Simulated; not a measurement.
The reference is BaTiO3 in the cubic perovskite structure (space group Pm-3m, No. 221; a = 3.935 Å). Axes: x, y, z lie along the cube axes.

Calculations: LDA (PAW; 420 eV plane waves; spin-orbit coupling left out).

Strains are applied to the cell and any free atomic positions relax; under biaxial strain the out-of-plane vector relaxes too.

One change was made to it. Results:

| quantity | base | after |
|---|---|---|
| energy relative to the base (free energy F) | 0 meV/atom | +1.1 meV/atom |
| band gap | 1.83 eV | 1.82 eV |

### Question
What was done to the base?
(A) biaxial strain −0.60 %, plane normal [001], relaxed out of plane
(B) biaxial strain −1.20 %, plane normal [001], relaxed out of plane
(C) biaxial strain −3.00 %, plane normal [001], relaxed out of plane

### Answer
A, biaxial strain −0.60 %, plane normal [001], relaxed out of plane. For comparison, the energy relative to the base in the other runs: biaxial strain −3.00 %, plane normal [001], relaxed out of plane gives +29 meV/atom; biaxial strain −1.20 %, plane normal [001], relaxed out of plane gives +4.4 meV/atom.

Whether these cells are dynamically stable was not tested. The final runs are not spin-polarised. Many cubic perovskites are stable only at high temperature; tilts and polar distortions were not tested. This is not the structure that BaTiO3 has at room temperature and ambient pressure.
